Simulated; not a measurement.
PBE against r2SCAN: AlP, Al → In

Take AlP in the zinc blende structure (space group F-43m, No. 216; a = 5.508 Å) as the base.

(Cell as relaxed with PBE.)

Levels (PAW): PBE (420 eV, spin-orbit coupling left out); r2SCAN (500 eV, spin-orbit coupling left out).

Each level relaxes its own structure.

```
base                      PBE    r2SCAN
-------------------  --------  --------
volume per atom      20.88 Å³  20.56 Å³
lattice parameter a   5.508 Å   5.479 Å
band gap              1.63 eV   1.93 eV
```

It is then changed as follows: In takes the place of Al on all its sites, then cell and atoms are relaxed.

```tsv
quantity	PBE	r2SCAN
shift of the gap caused by the change	-1.19 eV	?
electron mass	0.037 mₑ (at Γ)	?
lattice parameter a	5.960 Å	?
band gap	0.44 eV	?
```

Task: What does r2SCAN give?

Result: 
- shift of the gap caused by the change, r2SCAN: -0.90 eV
- electron mass, r2SCAN: 0.074 mₑ (at Γ)
- lattice parameter a, r2SCAN: 5.907 Å
- band gap, r2SCAN: 1.03 eV

PBE's shift of the gap caused by the change lies 0.29 eV below r2SCAN's; PBE's lattice parameter a lies 0.0525 Å above r2SCAN's (0.9 %); PBE's band gap lies 0.59 eV below r2SCAN's. Neither level is exact; r2SCAN is the comparison here, not a measurement.

Effective masses come from finite differences of ±0.01 Å⁻¹. Whether these cells are dynamically stable was not tested.
